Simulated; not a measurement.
**Point defect Be vacancy (V_Be) in wurtzite BeO**

Method: PBE, PAW (plane waves to 420 eV). A 3×2×2 supercell of 96 sites was used; the energies come from a 2×2×2 shifted sampling of its zone. Site at the start: the Be site. Finite-size correction: monopole term and site-potential alignment. Dielectric constants: PBE linear response of the host. Finite-size and sampling errors can reach tenths of an eV here.  Spin–orbit coupling is left out. Each state is the lowest found from its start.

| charge | moment (μB) | largest move off a lattice site (Å) | image correction with alignment (eV) | above the lowest spin state (eV) |
|---|---|---|---|---|
| +1† | 3.0 | 0.19 | 0.07 | 0.00 |
| +1† | 3.0 | 0.19 | 0.07 | 0.00 |
| 0† | 2.0 | 0.19 | 0.00 | 0.00 |
| 0† | not spin-polarised | 0.20 | 0.00 | 0.33 |
| −1 | 1.0 | 0.18 | 0.46 | 0.00 |
| −1 | 1.0 | 0.18 | 0.46 | 0.00 |
| −2 | not spin-polarised | 0.19 | 1.48 | 0.00 |

† Not settled in this cell, so no level is given: charge +1: level within 0.1 eV of a band edge or past it; charge 0: a level filled in part.

Starting moments that weren't kept: charge +1 began with 1 μB and ended with 3.0; charge −1 began with 3 μB and ended with 1.0.

Transition levels above the valence-band maximum: ε(−1/−2) = 1.86 eV. With a charge missing or unsettled, these needn't be thermodynamic levels.

Flagged in the runs: a host whose relaxation on this sampling wasn't shown to rest, a strain field that reaches the edge of the cell.

All states together cost around 2.6 core-hours (rough).
